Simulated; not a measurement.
## Step by step: energy of the reaction between neutral defects in GaN (wurtzite, P6₃mc)

Consider the energy of the reaction between neutral defects in GaN (wurtzite, P6₃mc). Reaction: cell B + 1/2 H2 (gas) → cell A. The sign is products less reactants.

A: a supercell of 72 sites of GaN (wurtzite, P6₃mc) with Mg on a Ga site (4 N at 2.04–2.17 Å); H off the lattice sites (1 N at 1.03 Å); the closest two of these centres are 3.2 Å apart; spin state with PBE: run without spin.

B: a supercell of 72 sites of GaN (wurtzite, P6₃mc) with Mg on a Ga site (4 N at 2.05 Å); partly filled levels (a metallic host or states in the gap) with PBE; an odd number of electrons; spin state with PBE: no moments.

Method: PAW, neutral cells at 0 K with nuclei at rest, on structures from PBE. The program runs with its default PAW set. Other levels take these structures. The lattices are those relaxed with PBE, so at other levels the solids can be strained, which adds to the spread. Larger cells are relaxed from a start prepared with the learned potential CHGNet, on a coarser mesh till forces fall under 0.03 eV/Å, which some starts already meet. A dispersion term (D3(BJ), or D4 for r2SCAN) was computed beside these levels and is taken off wherever the name lacks it. The PAW files were made for PBE and serve at the other functionals too. Space groups of crystals are read within 0.01 Å. Cell A has symmetry Cm within 0.02 Å and got no random move, so less symmetric positions, which may lie lower, weren't tried.

Total energies of the cells in eV, at zero smearing width. They compare only within one column; the weights balance every element.

| cell | atoms | weight | r2SCAN | PBE+D3(BJ) |
|---|---|---|---|---|
| A: GaN:H_i + Mg_Ga | 73 | +1 | -148501.38882 | -148219.45701 |
| B: GaN:Mg_Ga | 72 | −1 | -148484.41599 | -148202.63796 |
| H2 (gas) | 2 | −1/2 | -31.88989 | -31.74691 |

r2SCAN: (-148501.38882) − (-148484.41599) − 1/2 × (-31.88989) = -1.028 eV.

PBE+D3(BJ): (-148219.45701) − (-148202.63796) − 1/2 × (-31.74691) = -0.946 eV.

What follows from the r2SCAN value: Per mole of the reaction as written, -1.028 eV × 96.485 = -99.2 kJ.
